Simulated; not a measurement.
Unnamed-code run on RuAl (P4mm, 2 atoms in the cell): self-consistent single point.

Method: PBE (plane waves, PAW; the unnamed code).

```yaml
crystal:
  lattice:
    - [2.97505, 0.00000, 0.00000]
    - [0.00000, 2.97505, 0.00000]
    - [0.00000, 0.00000, 2.97505]
  atoms:
    - { symbol: Al, position: [0.50000, 0.50000, 0.51681] }
    - { symbol: Ru, position: [0.00000, 0.00000, 0.00000] }
```

Reference input (self-consistent single point, DFT, PBE, plane waves, default PAW files): basis.ecutwfc = 30.9 Ry; kpoints.mp_grid.grid = 11 11 11; hamiltonian.xc = pbe; hamiltonian.pseudopotentials = {kind: paw} (the program's default PAW files); scf.occupations.method = fermi_dirac; scf.occupations.width = 0.0073 Ry. This run's input differs from it in these lines:

Unnamed-code input:
```diff
@@ -10,3 +10,3 @@
 basis:
-  ecutwfc: 30.9 Ry
+  ecutwfc: 21.7 Ry
 kpoints:
```

The program printed (abridged):

```
SCF iter   1: F=—  HF=-6417.216981 eV  |F-HF|=—  |Δ(HF+E_count)|=         —  Δρ=9.75e-3  dr2=1.30e-2  ethr=1.77e-3  ⟨swp⟩=5.0  Hψ=8224  notcnv=0
all-band conjugate gradients solve this SCF's bands
preconditioner: auto → none
SCF iter   2: F=—  HF=-6417.215047 eV  |F-HF|=—  |Δ(HF+E_count)|=   1.93e-3  Δρ=4.64e-3  dr2=2.81e-3  ethr=6.82e-5  ⟨swp⟩=1.0  Hψ=2800  notcnv=0
SCF iter   3: F=—  HF=-6417.214900 eV  |F-HF|=—  |Δ(HF+E_count)|=   1.47e-4  Δρ=3.82e-4  dr2=1.17e-5  ethr=1.48e-5  ⟨swp⟩=2.8  Hψ=2891  notcnv=0
SCF iter   4: F=—  HF=-6417.214834 eV  |F-HF|=—  |Δ(HF+E_count)|=   6.57e-5  Δρ=1.38e-5  dr2=2.88e-8  ethr=6.18e-8  ⟨swp⟩=2.6  Hψ=2887  notcnv=0
iter 5 did not close the SCF: its close was put off for the readings that it lacked (scf_convergence_deferred on its scf_iter line)
SCF iter   5: F=-6417.214834 eV  HF=-6417.214834 eV  |F-HF|=1.72e-9  |Δ(HF+E_count)|=   6.43e-9  Δρ=3.80e-6  dr2=2.67e-9  ethr=1.51e-10  ⟨swp⟩=2.5  Hψ=2874  notcnv=0
SCF iter   6: F=-6417.214834 eV  HF=-6417.214834 eV  |F-HF|=3.73e-10  |Δ(HF+E_count)|=  1.76e-10  Δρ=1.77e-6  dr2=5.21e-10  ethr=1.41e-11  ⟨swp⟩=1.1  Hψ=5367  notcnv=0
SCF 1 converged in 6 iterations: F = -6417.214834 eV  dr2 = 5.21e-10
Free energy (F): -6417.214834 eV
Internal energy: -6417.162051 eV  (E = F + TS)
E sigma→0 (E₀):  -6417.188442 eV
Entropy (-TS):   -0.052784 eV (-26.392 meV/atom)
Fermi energy:    16.449946 eV
--- Forces (eV/Å), atoms counted from 1 ---
  atom   1  Al     0.00000000     0.00000000    -0.42229907
  atom   2  Ru     0.00000000     0.00000000     0.42230862
--- Stress (GPa, compression-positive) ---
        7.660035       0.000000       0.000000
        0.000000       7.660035       0.000000
        0.000000       0.000000       7.430245
  P = ⅓ Tr σ = 7.5834 GPa (75.834 kbar)
  The stress holds the Pulay correction. Without it, at fixed plane waves, as pw.x and ABINIT print it: P = -5.9839 GPa
```

The run converged in 6 iterations. Against the reference run the free energy rises by 123 meV/atom, the pressure goes from 6.73 to 7.58 GPa and the largest force hardly changes (0.416 to 0.422 eV/Å).

The starting cell has typed, rounded lattice constants, without a prior relaxation at this level. Its lattice was rescaled by up to half a per cent. One atom was moved a little off its site on purpose. Spin polarisation is off. The unnamed code's pressure includes its estimate of the finite-basis (Pulay) stress. Without the estimate this run gives -5.98 GPa. The cutoff lies below the one recommended for these files.
